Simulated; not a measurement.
Consider the following hypothetical cell: rock-salt GeW, compressed biaxially in the xy plane, with its height along z relaxed.

```yaml
crystal:
  lattice:
    - [3.55383, 0.00000, 0.00000]
    - [0.00000, 3.55383, 0.00000]
    - [1.77691, -1.77691, 2.57677]
  atoms:
    - { symbol: Ge, position: [0.00000, 0.00000, 0.00000] }
    - { symbol: W, position: [0.50000, 0.50000, 0.00000] }
```

No spin polarisation.

The values are results of r2SCAN (PAW; 500 eV plane waves; scalar-relativistic without spin-orbit coupling), not measurements. Γ-centred 16×16×16 mesh, Fermi–Dirac width 0.05 eV.

Question: Predict the pressure (the mean of the three normal stresses, which differ here) and band gap.

Answer: 
```json
{
 "pressure": "6.6 GPa",
 "band_gap": "zero"
}
```

No symmetry-breaking start was tried, so stability is untested.
